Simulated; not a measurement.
Unnamed-code run on Na₃Cd (Fm-3m, 4 atoms in the cell): self-consistent single point

Method of the run: LDA (PW92), PAW files made with PBE (plane waves; the unnamed code).

The input file:

Unnamed-code input:
```yaml
crystal:
  lattice:
    - [0.00000000, 3.87624000, 3.87624000]
    - [3.87624000, 0.00000000, 3.87624000]
    - [3.87624000, 3.87624000, 0.00000000]
  atoms:
    - { symbol: Na, position: [0.25000000, 0.25000000, 0.25000000] }
    - { symbol: Na, position: [0.75000000, 0.75000000, 0.75000000] }
    - { symbol: Na, position: [0.50000000, 0.50000000, 0.50000000] }
    - { symbol: Cd, position: [0.00000000, 0.00000000, 0.00000000] }
basis:
  ecutwfc: 420.0 eV
kpoints:
  mp_grid: { grid: [10, 10, 10] }
hamiltonian:
  xc: lda
  pseudopotentials: { paw: { folder: ./paw }, kind: paw }
scf:
  occupations: { method: fermi_dirac, width: 0.1 eV }
output:
  forces: true
  eigenvalues: true
  stress: true
```

Log, with long lists cut:

```
WARN dft: RAYON_NUM_THREADS=1 ignored (pool sized by the plan → 1); use --threads N
Pseudopotentials: kind: paw
Pseudopotential: Na, paw, valence charge 9
Pseudopotential: Cd, paw, valence charge 20
Crystal: 4 atoms, lattice volume = 116.483 Å³
Basis set: ecut = 420 eV, 2229 PW (Γ)
Bands: 29, of which v1, the nominal top of the filled ones, is band 24 counted from 1 (23 counted from 0)
Symmetry: 48 space group operations
Space group: Fm-3m (ITA 225), of the structure as read, at distance tolerance 4.9e-5 Å
k-points: 47 of 1000
PAW frozen core: Na, regenerated for the run's functional, and the local potential with it
PAW frozen core: Cd, regenerated for the run's functional, and the local potential with it
Initial density: superposition of atomic densities (chi_scale 0.1, normalization cell, long waves kept (reshape's long-wave potential 0.00 eV rms))
Initial wavefunctions: pseudopotential atomic-orbital guess
Eigensolver: davidson
Functional: x = slater, c = lda
SCF iter   1: F=—  HF=-12519.889935 eV  |F-HF|=—  |Δ(HF+E_count)|=         —  Δρ=5.93e-2  dr2=6.46e0  ethr=3.10e-3  ⟨swp⟩=5.8  Hψ=5050  notcnv=0
all-band conjugate gradients solve this SCF's bands
preconditioner: auto → Kerker (q_TF=auto, 2.345 Å⁻¹)
SCF iter   2: F=—  HF=-12518.245441 eV  |F-HF|=—  |Δ(HF+E_count)|=    1.64e0  Δρ=1.80e-2  dr2=9.59e-1  ethr=3.10e-3  ⟨swp⟩=3.0  Hψ=3310  notcnv=0
SCF iter   3: F=—  HF=-12517.959352 eV  |F-HF|=—  |Δ(HF+E_count)|=   2.86e-1  Δρ=9.24e-3  dr2=3.17e-1  ethr=2.04e-3  ⟨swp⟩=2.1  Hψ=1965  notcnv=0
SCF iter   4: F=—  HF=-12517.839442 eV  |F-HF|=—  |Δ(HF+E_count)|=   1.20e-1  Δρ=2.50e-3  dr2=1.40e-2  ethr=6.75e-4  ⟨swp⟩=3.1  Hψ=2268  notcnv=0
SCF iter   5: F=—  HF=-12517.834334 eV  |F-HF|=—  |Δ(HF+E_count)|=   5.11e-3  Δρ=1.04e-3  dr2=1.21e-3  ethr=2.98e-5  ⟨swp⟩=2.0  Hψ=1930  notcnv=0
SCF iter   6: F=—  HF=-12517.834063 eV  |F-HF|=—  |Δ(HF+E_count)|=   2.71e-4  Δρ=3.46e-4  dr2=1.63e-4  ethr=2.58e-6  ⟨swp⟩=2.0  Hψ=2154  notcnv=0
SCF iter   7: F=—  HF=-12517.834055 eV  |F-HF|=—  |Δ(HF+E_count)|=   8.30e-6  Δρ=5.85e-5  dr2=4.28e-6  ethr=3.47e-7  ⟨swp⟩=2.3  Hψ=2161  notcnv=0
SCF iter   8: F=—  HF=-12517.834051 eV  |F-HF|=—  |Δ(HF+E_count)|=   4.14e-6  Δρ=1.48e-5  dr2=4.32e-7  ethr=9.10e-9  ⟨swp⟩=2.0  Hψ=1504  notcnv=0
SCF iter   9: F=-12517.834051 eV  HF=-12517.834051 eV  |F-HF|=3.14e-8  |Δ(HF+E_count)|=   2.74e-8  Δρ=6.72e-6  dr2=5.31e-8  ethr=2.13e-10  ⟨swp⟩=7.2  Hψ=6261  notcnv=0
SCF 1 converged in 9 iterations: F = -12517.834051 eV  dr2 = 5.31e-8
SCF converged after 9 iterations
Free energy (F): -12517.834051 eV
Harris-Foulkes:  -12517.834051 eV  (|F-HF|=3.14e-8)
Internal energy: -12517.776881 eV  (E = F + TS)
E sigma→0 (E₀):  -12517.805466 eV
Entropy (-TS):   -0.057170 eV (-14.292 meV/atom)
Fermi energy:    4.233276 eV
--- Per-component energies (eV) ---
  E_band       = -1242.087140
  E_kinetic    = 780.920359
  E_local      = -8543.511336  (includes V_loc(G=0)·N_el)
  E_nonlocal   = 961.892655
  E_hartree    = 3374.458421
  E_xc         = -262.510371
  E_vxc        = -335.144035  (∫ρ·V_xc dr)
  E_paw        = -4786.484387  (= ΣΔE_a)
  E_vpaw       = -855.159200  (= ΣTr[D̂ρ^β])
  E_aug_tail   = 0.000353  (compensation charges beyond the density's cutoff)
  E_ewald      = -4043.731814
  E_core_change = 1.189240  (= ΣΔE_core)
  E_smearing   = -0.057170  (= −TS)
  E_closure    = -0.000000  (closes the sum)
  Σ components = -12517.834051   (vs F -12517.834051, Δ=0.00e0)
--- Forces (eV/Å), atoms counted from 1 ---
  atom   1  Na     0.00000000     0.00000000    -0.00000000
   [... zero for the other atoms too ...]
  max |Σ_I F_I| component: 2.78e-17 eV/Å
--- Stress (GPa, compression-positive) ---
       -1.280297       0.000000       0.000000
        0.000000      -1.280297       0.000000
        0.000000       0.000000      -1.280297
  P = ⅓ Tr σ = -1.2803 GPa (-12.803 kbar)
  The stress holds the Pulay correction. Without it, at fixed plane waves, as pw.x and ABINIT print it: P = -1.2843 GPa
--- Band table (eV; the first three rows and the last of 47) ---
  k-point 0: bands = ["-98.2571", "-59.3754", "-59.3754", "-59.3754", "-48.1975", "-47.8856", "-47.8844", "-20.7087", "-20.7087", "-20.7087", "-20.4028", "-20.4028", "-20.4028", "-20.3903", "-20.3903", "-20.3903", "-4.3089", "-4.3089", "-4.3089", [...]
  k-point 1: bands = ["-98.2571", "-59.3754", "-59.3754", "-59.3754", "-48.1975", "-47.8856", "-47.8845", "-20.7087", "-20.7087", "-20.7087", "-20.4025", "-20.4025", "-20.4023", "-20.3909", "-20.3906", "-20.3906", "-4.3090", "-4.3081", "-4.3081", [...]
  k-point 2: bands = ["-98.2571", "-59.3754", "-59.3754", "-59.3754", "-48.1975", "-47.8855", "-47.8845", "-20.7089", "-20.7089", "-20.7088", "-20.4016", "-20.4016", "-20.4011", "-20.3924", "-20.3914", "-20.3914", "-4.3093", "-4.3062", "-4.3062", [...]
  k-point 46: bands = ["-98.2571", "-59.3754", "-59.3754", "-59.3754", "-48.1975", "-47.8851", "-47.8850", "-20.7102", "-20.7093", "-20.7086", "-20.4052", "-20.4023", "-20.3977", "-20.3943", "-20.3901", "-20.3897", "-4.3107", "-4.3021", "-4.2933", [...]
```

The run converged in 9 iterations.

The starting cell comes from a database of computed structures (which also holds hypothetical and non-ambient phases and stackings), without a prior relaxation at this level. The unnamed code's pressure includes its estimate of the finite-basis (Pulay) stress.
